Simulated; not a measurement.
## Amorphous Si20B10N30Hf

Preparation: random packing, a CHGNet melt and quench, and a DFT relaxation. N atoms were pushed apart under 1.9 Å during the dynamics, to hinder bonds among them. The hot cell started wider than the set density and was brought back towards it in steps. It is the lowest in DFT energy of 2 quenches. It is a model cell: composition and starting density were chosen by hand, and all elements were melted together. No dispersion term was used.

Methods: PBE, scalar-relativistic without spin-orbit coupling; r2SCAN, scalar-relativistic without spin-orbit coupling; HSE06, scalar-relativistic without spin-orbit coupling. Geometry, pressure, stress and energy are those of the PBE run. Its sampling: a 2×2×2 Γ-centred mesh; Fermi-Dirac width 0.02 eV; no spin polarisation. Other functionals are single points at the zone centre (r2SCAN at 500 eV; exact exchange cut at the cell's faces), free to take moments where seeds were set. The usual formal charges leave 24 electrons over, so the level spacing at the Fermi energy parts defect or band states and needn't be the band gap.

```json
{
 "number_of_atoms_in_the_cell": "61",
 "Density (volume relaxed, without dispersion)": "2.75 g/cm^3",
 "volume_per_atom": "12.57 Å³",
 "Pressure on a 2×2×2 Γ-centred mesh": "-0.02 GPa",
 "Largest force and stress component on that mesh (the relaxation ran on the zone centre alone)": "0.22 eV/Å and 3.1 GPa",
 "Energy relative to beta Si3N4 + bulk hexagonal BN (AA') + silicon + HfB2 (P6/mmm) (lowest mix at this level among the phases computed, not always the ambient ones)": "0.584 eV/atom",
 "Level spacing at the Fermi energy on a 2×2×2 Γ-centred mesh (PBE)": "1.03 eV",
 "Level spacing at the Fermi energy at the zone centre (PBE)": "1.09 eV",
 "Level spacing at the Fermi energy at the zone centre (r2SCAN)": "1.30 eV",
 "Level spacing at the Fermi energy at the zone centre (HSE06)": "1.86 eV"
}
```

Bonds are counted up to Si-Si 2.60 Å, Si-B 2.28 Å, Si-N 2.12 Å, Si-Hf 2.89 Å, B-B 1.97 Å, B-N 1.74 Å, B-Hf 2.60 Å, N-N 1.70 Å, N-Hf 2.71 Å, Hf-Hf 3.34 Å. Two cations that share two anions don't count as bonded, nor two that share one unless they lie closer than Si-Si 2.38 Å, Si-B 2.09 Å, Si-Hf 2.81 Å, B-B 1.80 Å, B-Hf 2.53 Å, Hf-Hf 3.25 Å.

- Mean coordination of Si by anions = 2.90 (3 with 1, 4 with 2, 5 with 3, 8 with 4); 16 close contacts or bonds to cations besides
- Mean coordination of B by anions = 2.80 (2 with 2, 8 with 3); 2 close contacts or bonds to cations besides
- Mean coordination of N = 3.07 (28 with 3, 2 with 4)
- Mean coordination of Hf by anions = 6.00 (1 with 6)
- Mean Si-N bond = 1.772 Å (spread 0.067 Å, 58 counted)
- Mean B-N bond = 1.470 Å (spread 0.034 Å, 28 counted)

Its density started from a set value of 2.70 g/cm³. The quench (nominally 760 K/ps over its main leg) was far faster than any real one, so the model tends to hold more defects than a real film. One small periodic cell is one sample of the glass; other quenches scatter about these values. The volume was free in the relaxation, at fixed shape. Stress components on the final sampling reach 3.1 GPa. On a 2×2×2 Γ-centred mesh force components of up to 0.22 eV/Å stay, since the relaxation ran on the zone centre alone.
